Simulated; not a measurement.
Electronic density of states of amorphous titania (Ti24O48), density 3.35 g/cm³, on a 2×2×2 Γ-centred mesh with a Gaussian width of 0.1 eV; energies count from the Fermi level, whose place inside the gap is arbitrary. Cell and mesh are small, so fine structure isn't converged. Method: PBE, scalar-relativistic without spin-orbit coupling (plane waves to 420 eV, PAW). Sampling: a 2×2×2 Γ-centred mesh; Fermi-Dirac width 0.02 eV; no spin polarisation.

The cell was made by melting and quenching with the CHGNet potential and then relaxed with DFT. O atoms were pushed apart under 1.9 Å during the dynamics, to hinder bonds among them. The hot cell started wider than the set density and was brought back towards it in steps. It is the lowest in DFT energy of 2 quenches. It is a model cell: composition and starting density were chosen by hand, and all elements were melted together. No dispersion term was used. A short ab initio anneal came between quench and relaxation. Its density started from a set value of 3.35 and ended at 3.35 g/cm³. The quench (nominally 240 K/ps over its main leg) was far faster than any real one, so the model tends to hold more defects than a real film. A cell of this size samples the disorder only roughly. The volume was held where the preparation left it, at a PBE pressure of 0.6 GPa. Stress components on the final sampling reach 0.8 GPa.

(E - EF (eV), states/(eV atom)): (-12.00, 0.00); (-11.90, 0.00); (-11.80, 0.00); (-11.70, 0.00); (-11.60, 0.00); (-11.50, 0.00); (-11.40, 0.00); (-11.30, 0.00); (-11.20, 0.00); (-11.10, 0.00); (-11.00, 0.00); (-10.90, 0.00); (-10.80, 0.00); (-10.70, 0.00); (-10.60, 0.00); (-10.50, 0.00); (-10.40, 0.00); (-10.30, 0.00); (-10.20, 0.00); (-10.10, 0.00); (-10.00, 0.00); (-9.90, 0.00); (-9.80, 0.00); (-9.70, 0.00); (-9.60, 0.00); (-9.50, 0.00); (-9.40, 0.00); (-9.30, 0.00); (-9.20, 0.00); (-9.10, 0.00); (-9.00, 0.00); (-8.90, 0.00); (-8.80, 0.00); (-8.70, 0.00); (-8.60, 0.00); (-8.50, 0.00); (-8.40, 0.00); (-8.30, 0.00); (-8.20, 0.00); (-8.10, 0.00); (-8.00, 0.00); (-7.90, 0.00); (-7.80, 0.00); (-7.70, 0.00); (-7.60, 0.00); (-7.50, 0.00); (-7.40, 0.00); (-7.30, 0.00); (-7.20, 0.00); (-7.10, 0.00); (-7.00, 0.00); (-6.90, 0.00); (-6.80, 0.00); (-6.70, 0.00); (-6.60, 0.00); (-6.50, 0.00); (-6.40, 0.00); (-6.30, 0.00); (-6.20, 0.00); (-6.10, 0.00); (-6.00, 0.04); (-5.90, 0.19); (-5.80, 0.34); (-5.70, 0.37); (-5.60, 0.48); (-5.50, 0.64); (-5.40, 0.80); (-5.30, 0.92); (-5.20, 0.97); (-5.10, 1.06); (-5.00, 1.14); (-4.90, 1.19); (-4.80, 1.26); (-4.70, 1.28); (-4.60, 1.25); (-4.50, 1.15); (-4.40, 1.11); (-4.30, 1.04); (-4.20, 0.93); (-4.10, 0.89); (-4.00, 0.90); (-3.90, 0.92); (-3.80, 0.90); (-3.70, 0.87); (-3.60, 0.88); (-3.50, 0.80); (-3.40, 0.73); (-3.30, 0.75); (-3.20, 0.81); (-3.10, 0.83); (-3.00, 0.88); (-2.90, 0.99); (-2.80, 1.05); (-2.70, 0.95); (-2.60, 0.86); (-2.50, 0.88); (-2.40, 0.94); (-2.30, 0.96); (-2.20, 0.93); (-2.10, 0.94); (-2.00, 0.93); (-1.90, 0.90); (-1.80, 0.82); (-1.70, 0.79); (-1.60, 0.69); (-1.50, 0.51); (-1.40, 0.42); (-1.30, 0.16); (-1.20, 0.02); (-1.10, 0.00); (-1.00, 0.00); (-0.90, 0.00); (-0.80, 0.00); (-0.70, 0.00); (-0.60, 0.00); (-0.50, 0.00); (-0.40, 0.00); (-0.30, 0.00); (-0.20, 0.00); (-0.10, 0.00); (0.00, 0.00); (0.10, 0.00); (0.20, 0.00); (0.30, 0.00); (0.40, 0.00); (0.50, 0.00); (0.60, 0.00); (0.70, 0.00); (0.80, 0.00); (0.90, 0.00); (1.00, 0.00); (1.10, 0.00); (1.20, 0.02); (1.30, 0.15); (1.40, 0.39); (1.50, 0.51); (1.60, 0.71); (1.70, 0.81); (1.80, 0.84); (1.90, 0.87); (2.00, 0.96); (2.10, 1.00); (2.20, 0.95); (2.30, 0.95); (2.40, 0.98); (2.50, 0.97)

The gap on this mesh is 2.69 eV; the broadening fills part of it in the curve.
